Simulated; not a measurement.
Consider a periodic stack without vacuum, fcc La (0 0 1) on Si0.75Ge0.25, ordered (0 0 1) (film strained to the substrate, faces as cut): substrate slab Ge6Si16, film La8, surface cells [[0, -1], [1, 0]] and [[0, -1], [2, 1]], film strained by +4.7 and +4.7 %, faces GeSi/GeSi and La/La as cut (like faces can put a slab off its formula). Its start:

```xyz
30
Lattice="5.5326 0.0000 -0.0545 0.0000 5.5328 0.0523 -2.5579 2.5544 24.0370" Properties=species:S:1:pos:R:3 pbc="T T T"
Ge    -0.0433     5.9549     3.2379
Si     2.7229     3.1878     3.2550
Ge     2.6817     5.9422     0.4973
Si    -0.0874     3.1748     0.3892
Si     1.3232     1.9046     1.8499
Si     4.1157     4.4700     1.8437
Ge    -0.0060     5.9359     8.7991
Si     2.7618     3.1690     8.7684
Si     4.1322     1.8264     4.5816
Si     1.3610     4.5560     4.6353
Ge     2.7555     5.9516     6.0346
Si    -0.0122     3.1843     6.0136
Si     1.3779     1.8385     7.3793
Si     4.1452     4.5065     7.3745
Ge     0.0345     5.8466    14.3352
Si     2.8061     3.0773    14.3956
Si     4.1502     1.7924    10.1188
Si     1.3900     4.5195    10.1729
Ge     2.7851     5.9078    11.5979
Si     0.0153     3.1363    11.5253
Si     1.4078     1.8243    12.9100
Si     4.1459     4.3884    12.9092
La     2.8366     3.0320    18.0431
La     0.0706     5.7992    18.1428
La     0.0499     3.0671    15.5578
La     2.8113     5.8333    15.4904
La     2.8834     2.9765    23.2778
La     0.1098     5.7435    23.2666
La     0.0904     3.0082    20.6815
La     2.8577     5.7716    20.7346
```

The start was prepared with a machine-learned potential, and the result is one local minimum, with the in-plane cell held and forces under 0.04 eV/Å; the film can end far from its bulk form.

Calculation: PBE (plane waves to 420 eV, PAW). No spin–orbit coupling; the runs are not spin-polarised; PBE gaps are too small against experiment. Its k-point mesh 6×6×1, Fermi–Dirac width 0.05 eV.

**Question.** Predict the relaxed interface.

**Answer.** interface area: 30.6 Å²
period: 23.44 Å
gaps between the outermost planes at the two interfaces: 1.13 and 1.14 Å
La–Si contacts across the interfaces within 1.22 times the sum of covalent radii: 18, mean 3.16 Å
Ge–La contacts across the interfaces within 1.22 times the sum of covalent radii: 12, mean 3.25 Å
estimate of the barrier: withheld, since the Fermi level falls at or inside a band of the host, which a slab this thin can't settle
